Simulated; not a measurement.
## Point defect O interstitial in the NiAs-type model of MoN (P6_3/mmc)

Method: PBE, PAW (plane waves to 420 eV). Details: 96-site cell; 4×4×3 shifted k-points; start: void with 3N nearest; the relaxation kept the symmetry of the starting site; relaxed from one start, so a lower configuration may exist; flagged in the runs: a host that isn't quite at rest in this cell.

Neighbours after relaxation, in Å: of the O atom: N 2.02, N 2.02, N 2.04, Mo 2.22, Mo 2.22, Mo 2.23, Mo 2.23, Mo 2.23, Mo 2.23.

The name describes the start; the neighbours show where the added atom ended.

```json
[
 {"charge": "0", "moment (μB)": "not spin-polarised", "largest move off a lattice site (Å)": "0.38"}
]
```

Flagged in the runs: a host that isn't quite at rest in this cell.
